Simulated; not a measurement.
# TaC under a change: Ta → W

The reference is TaC in the rock salt structure (space group Fm-3m, No. 225; a = 4.462 Å).

Modification: W takes the place of Ta on all its sites, then cell and atoms are relaxed.

Calculations: r2SCAN, PAW, 500 eV (scalar-relativistic without spin-orbit coupling). Γ-centred 18×18×18 mesh, Fermi–Dirac width 0.05 eV.

```json
[
 {"quantity": "density", "base": "14.42 g/cm³", "changed": "15.65 g/cm³", "shift": "+1.221 g/cm³"},
 {"quantity": "lattice parameter a", "base": "4.462 Å", "changed": "4.365 Å", "shift": "-0.0976 Å"},
 {"quantity": "shortest interatomic distance", "base": "2.231 Å", "changed": "2.182 Å", "shift": "-0.049 Å"},
 {"quantity": "band gap", "base": "zero", "changed": "zero", "shift": "–"}
]
```

Stability against distortions was not tested. For WC in this form, whether it has been made was not checked. All final runs are without spin polarisation. An odd electron count without spin: TaC.
